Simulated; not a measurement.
**Smallest direct gap on the k points sampled of α-quartz-type GeO2 (metastable phase) at several levels of theory**

No measured gap is given here.

```
level (code)           value (eV)  cell (Å³/atom)
---------------------  ----------  --------------
LDA+SOC             3.34           13.53
PBE+SOC             3.50           13.53
rVV10                ___           13.74
r²SCAN+rVV10        4.24           13.18
PBE0+SOC            6.12           13.53
```

Some entries are withheld; supply them.


- rVV10, value (eV): 2.96

At these levels the smallest gap is indirect and lower: LDA+SOC 3.27, PBE+SOC 3.45, PBE0+SOC 6.06 eV. Computed values are for a static lattice. Spin–orbit coupling is included only where a level's name says +SOC; with heavier elements it mostly lowers gaps and can invert bands.  Values are at the measured cell (atoms relaxed with PBEsol); rVV10 at the level's own relaxed cell; r²SCAN+rVV10 at the level's own relaxed cell. Cutoffs and k meshes differ between the levels. The program's density-functional and Hartree–Fock values are scalar-relativistic unless marked +SOC, with PAW data made under PBE.
